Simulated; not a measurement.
Cl on the 1x1 (10-10) surface of wurtzite ZnO (cut with top plane O + Zn), one in a 2x1 cell, energies for each (34.7 Å²). Energies are against ½ Cl2(g), without zero-point or thermal terms; each row is named by its start (#2, #3: further inequivalent places of a kind). No converged result for: 2 more starts.

Host crystal: wurtzite ZnO, with a band gap (PBE, scalar-relativistic without spin-orbit coupling).

All values below come from PBE (plane waves to 420 eV, PAW).

Model: 33-atom slab, 9.4 Å thick at the start under the adsorbate (thin: gaps and levels are the slab's own), 3x4x1 mesh, Fermi-Dirac 0.01 eV, dipole correction, 16 atoms held, the rest relaxed; each run with such symmetry as its start has; spin-polarised, no spin-orbit, no U, no dispersion correction.

A negative adsorption energy means that the adsorbate is more stable on the surface than in its reference. Starts that drift may end in the same place. Heights count from the host atoms within 0.3 Å of the top one. Moments of ungapped slabs depend on the mesh.

| starting site | E_ads (eV) | height (Å) | nearest host atom (Å) | bonded to | change of the vacuum step (eV) | lateral drift (Å) | moment (μB) |
|---|---|---|---|---|---|---|---|
| top O | -0.25 | 1.93 | Zn 2.21 | Zn | 1.48 | 1.9 | 0.8 |
| over O at depth 0.9 Å | -0.35 | 1.89 | Zn 2.37 | 2 Zn | 1.32 | 0.2 | 0.7 |
| hollow O-O-Zn-Zn-Zn | -0.35 | 1.89 | Zn 2.38 | 2 Zn | 1.34 | 1.3 | 0.7 |
| hollow beside O | -0.25 | 1.93 | Zn 2.20 | Zn | 1.48 | 2.6 | 0.8 |
| bridge Zn-Zn (span 3.3 Å) | -0.35 | 1.89 | Zn 2.37 | 2 Zn | 1.34 | 0.6 | 0.7 |
| bridge Zn-Zn (span 3.3 Å) #2 | -0.25 | 1.94 | Zn 2.20 | Zn | 1.50 | 0.8 | 0.8 |
